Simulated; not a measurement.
**Energy of configuration A over configuration B: levels of theory**

This concerns the energy of configuration A over configuration B. The value is E(A) − E(B).

A: a supercell of 216 sites of Si (diamond, Fd-3m) with B on a Si site (4 Si at 2.09 Å); Fe off the lattice sites (10 Si at 2.41–2.74 Å); the closest two of these centres are 11.8 Å apart; an odd number of electrons; spin state with PBE: net moment 2.8 μB a cell.

B: a supercell of 216 sites of Si (diamond, Fd-3m) with B on a Si site (4 Si at 2.09–2.12 Å and 1 Fe at 2.19 Å); Fe off the lattice sites (1 B at 2.19 Å and 9 Si at 2.42–2.83 Å); the closest two of these centres are 2.2 Å apart; an odd number of electrons; spin state with PBE: net moment 3.0 μB a cell.

The program with PAW potentials; structures come from PBE relaxations, nuclei static, no net charge. The program runs with its default PAW set. Other levels take these structures. The lattices are those relaxed with PBE, so at other levels the solids can be strained, which adds to the spread. Larger cells are relaxed from a start prepared with the learned potential CHGNet till forces fall under 0.03 eV/Å, which some starts already meet. A dispersion term (D3(BJ), or D4 for r2SCAN) was computed beside these levels and is taken off wherever the name lacks it. Spin states are those reached from the starting moments, not proven ground states. Cell A has symmetry R3m within 0.02 Å and got no random move, so less symmetric positions, which may lie lower, weren't tried. Cell B has symmetry R3m within 0.02 Å and got no random move, so less symmetric positions, which may lie lower, weren't tried.

```
Method      value (eV)
----------  ----------
PBE               0.44
PBE+D3(BJ)        0.43
r2SCAN+D4            …
```

Question: Some entries are withheld; supply them.

Answer: 
- r2SCAN+D4, value (eV): 0.61

The levels shown span 0.18 eV, from PBE+D3(BJ) (0.43) to r2SCAN+D4 (0.61).
